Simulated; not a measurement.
The reference is Mo in the bcc (W type) structure (space group Im-3m, No. 229; relaxed with 0.1 eV smearing).

```xyz
1
Lattice="-1.5806 1.5806 1.5806 1.5806 -1.5806 1.5806 1.5806 1.5806 -1.5806" Properties=species:S:1:pos:R:3 pbc="T T T"
Mo     0.0000     0.0000     0.0000
```

Cartesian axes are those of the cell as printed.

Level of theory: PBE (PAW; 420 eV plane waves; scalar-relativistic without spin-orbit coupling).

Base values:

```
Quantity                        Result
-----------------------------  -------
Shortest interatomic distance  2.738 Å
Band gap                          zero
```

The change: the cell is stretched by 2.50 % along z with no lateral relaxation, atoms relaxed at fixed cell.

Task: Predict the new stress, energy relative to the base, shortest interatomic distance and band gap.

Result: The stress (xx, yy, zz, yz, xz, xy; compression positive) comes out as (-3.7, -3.7, -10.6, 0.0, 0.0, 0.0) GPa; the energy rises by 13 meV/atom; the shortest interatomic distance grows by 0.023 Å (2.738 Å → 2.761 Å); the band gap is still zero.

The cells carry an imposed strain or load. Whether these cells are dynamically stable was not tested. The final runs are not spin-polarised.
